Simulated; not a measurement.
# Al3Sc (Pm-3m): the defect Sc interstitial

Computed with PBE, PAW (plane waves to 420 eV). Set-up: 32-site cell; 5×5×5 Γ-centred k-points; start: void with 6Al nearest; finite-size errors of tenths of an eV; the relaxation kept the symmetry of the starting site; relaxed from one start, so a lower configuration may exist.

Neighbours after relaxation, in Å: of the Sc atom: Al 2.61, Al 2.61, Al 2.61, Al 2.61, Al 2.61, Al 2.61.

Formation energies E_f are those of the neutral cell. Chemical conditions: Al-rich (Δμ(Sc) = -1.81 eV; only phases computed here count, gases as isolated molecules at 0 K); Sc-rich (Δμ(Sc) = -0.72 eV, bounded by ScAl2 (Fd-3m); only phases computed here count, gases as isolated molecules at 0 K). Reference phases: Sc: hcp Sc.

The name describes the start; the neighbours show where the added atom ended.

```tsv
charge	moment (μB)	point group	largest move off a lattice site (Å)	E_f, Al-rich (eV)	E_f, Sc-rich (eV)
0	not spin-polarised	Oh	0.56	4.94	3.85
```

Point groups are those of the whole cell at tolerances of 0.03 and 0.1 Å ("near" where only the looser one holds); none is given for unsettled states.
